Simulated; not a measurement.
(AlP)4/(GaAs)5 zinc blende (111) superlattice on AlP, space group P3m1.

The geometry comes from a PBE relaxation.

```yaml
crystal:
  lattice:
    - [3.89495, 0.00000, 0.00000]
    - [-1.94747, 3.37312, 0.00000]
    - [0.00000, 0.00000, 29.59490]
  atoms:
    - { symbol: Al, position: [0.00000, 0.00000, 0.99959] }
    - { symbol: P, position: [0.00000, 0.00000, 0.08024] }
    - { symbol: Al, position: [0.33333, 0.66667, 0.10701] }
    - { symbol: P, position: [0.33333, 0.66667, 0.18768] }
    - { symbol: Al, position: [0.66667, 0.33333, 0.21448] }
    - { symbol: P, position: [0.66667, 0.33333, 0.29515] }
    - { symbol: Al, position: [0.00000, 0.00000, 0.32187] }
    - { symbol: P, position: [0.00000, 0.00000, 0.40242] }
    - { symbol: Ga, position: [0.33333, 0.66667, 0.42932] }
    - { symbol: As, position: [0.33333, 0.66667, 0.51304] }
    - { symbol: Ga, position: [0.66667, 0.33333, 0.54346] }
    - { symbol: As, position: [0.66667, 0.33333, 0.62705] }
    - { symbol: Ga, position: [0.00000, 0.00000, 0.65754] }
    - { symbol: As, position: [0.00000, 0.00000, 0.74116] }
    - { symbol: Ga, position: [0.33333, 0.66667, 0.77165] }
    - { symbol: As, position: [0.33333, 0.66667, 0.85523] }
    - { symbol: Ga, position: [0.66667, 0.33333, 0.88568] }
    - { symbol: As, position: [0.66667, 0.33333, 0.96927] }
```

All values below come from HSE06 (plane waves to 420 eV, PAW). No spin–orbit coupling. Its k-point mesh 6×6×1, Fermi–Dirac width 0.01 eV. HSE06 ran on meshes of its own (6×6×1); its edges and gaps are taken over the mesh and over extra points off it, mostly where PBE has its edges.

List the levels next to the gap at (0.500, 0.000, 0.000) of this cell's own (folded) zone, from the top of the valence band (the table ends after a fixed count of bands, which can cut a degenerate set).


| band | E − E_v (eV) |
|---|---|
| v4 | -2.028 |
| v3 | -1.858 |
| v2 | -1.661 |
| v1 | -1.399 |
| c1 | 1.351 |
| c2 | 1.836 |
| c3 | 1.923 |
| c4 | 1.973 |
